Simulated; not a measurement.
Rock-salt LaS, treated with PBE-D3(BJ) (plane waves, PAW).

Run with plane-wave cutoff 520 eV, scalar-relativistic PAW data made under PBE.

Computed at the level's own relaxed cell.

What does this level give for the volume per atom and lattice parameter a?


- volume per atom = 24.62 Å³/atom
- lattice parameter a = 5.818 Å

Note: the relaxation could not lower the start's symmetry, so the cell can be a saddle point above a distorted one.

Spin–orbit coupling is not included.

It cost very roughly 80 core-seconds of CPU time.

The program is a code for electronic structure.
